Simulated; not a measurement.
```yaml
crystal:
  lattice:
    - [3.01810, 0.00000, 0.00000]
    - [0.00000, 3.01810, 0.00000]
    - [0.00000, 0.00000, 26.98694]
  atoms:
    - { symbol: Ga, position: [0.00000, 0.00000, 0.00352] }
    - { symbol: N, position: [0.50000, 0.50000, 0.99773] }
    - { symbol: Ga, position: [0.50000, 0.50000, 0.08280] }
    - { symbol: N, position: [0.00000, 0.00000, 0.08059] }
    - { symbol: Ga, position: [0.00000, 0.00000, 0.16262] }
    - { symbol: N, position: [0.50000, 0.50000, 0.16151] }
    - { symbol: Ga, position: [0.50000, 0.50000, 0.24197] }
    - { symbol: N, position: [0.00000, 0.00000, 0.24307] }
    - { symbol: Ga, position: [0.00000, 0.00000, 0.32179] }
    - { symbol: N, position: [0.50000, 0.50000, 0.32399] }
    - { symbol: Ga, position: [0.50000, 0.50000, 0.40107] }
    - { symbol: N, position: [0.00000, 0.00000, 0.40686] }
    - { symbol: Ta, position: [0.00000, 0.00000, 0.49178] }
    - { symbol: N, position: [0.50000, 0.50000, 0.48159] }
    - { symbol: Ta, position: [0.50000, 0.50000, 0.56677] }
    - { symbol: N, position: [0.00000, 0.00000, 0.58080] }
    - { symbol: Ta, position: [0.00000, 0.00000, 0.66542] }
    - { symbol: N, position: [0.50000, 0.50000, 0.65151] }
    - { symbol: Ta, position: [0.50000, 0.50000, 0.73916] }
    - { symbol: N, position: [0.00000, 0.00000, 0.75308] }
    - { symbol: Ta, position: [0.00000, 0.00000, 0.83781] }
    - { symbol: N, position: [0.50000, 0.50000, 0.82379] }
    - { symbol: Ta, position: [0.50000, 0.50000, 0.91281] }
    - { symbol: N, position: [0.00000, 0.00000, 0.92299] }
```

The numbers are results of PBE (plane waves to 420 eV, PAW), not measurements. Spin–orbit coupling is left out; the runs are not spin-polarised. Its k-point mesh 12×12×2, Fermi–Dirac width 0.05 eV.

**Question.** This cell holds two materials in layers. Name them, and give its band alignment.

**Answer.** A (001) superlattice of 6 layers of GaN and 6 of TaN (both in the rock salt type), in-plane lattice that of GaN; the cell holds Ga6N12Ta6 (GaN and TaN start in this type, which need not be the stable form; on relaxing, the TaN layers buckle and their planes pair up, away from ideal rock salt). TaN is a metal, and barriers are from its Fermi level to the edges of the other layer.
The strain of bulk TaN held on this lattice, in plane and along the normal is -3.38 %, then +2.06 %, the hole barrier (PBE) is 1.41 eV and the electron barrier (PBE) comes out as -1.01 eV. The negative sign means that the Fermi level lies above the conduction band edge of GaN: in PBE there is no barrier for electrons, and they spill into the GaN. PBE makes the gap of GaN too small, so the real electron barrier may be higher and even of the other sign. With layers this thin, both values are rough and need not hold for a thick contact.
